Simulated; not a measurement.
Base system: Zr in the hcp (Mg type) structure (space group P6_3/mmc, No. 194; a = 3.230 Å, c = 5.179 Å; relaxed with 0.1 eV smearing). Axes: x lies along a and z along c of the hexagonal cell.

Computed with PBE (PAW; 420 eV plane waves; no spin-orbit coupling).

One thing is altered: a pure shear with ε_xz = ε_zx = 0.0200, atoms relaxed at fixed cell.

Question: Predict the stress tensor and what it implies for the stiffness.

Answer: Stress of the strained cell less that of the base (GPa, compression positive):
```
    0.0     0.0    -1.0
    0.0    -0.1     0.0
   -1.0     0.0     0.0
```

Then −Δσ/γ with γ = 2ε = 0.0400 gives secant stiffness values (nonlinear terms included at this strain): C55 ≈ 25 GPa.

Whether these cells are dynamically stable was not tested. The final runs are not spin-polarised.
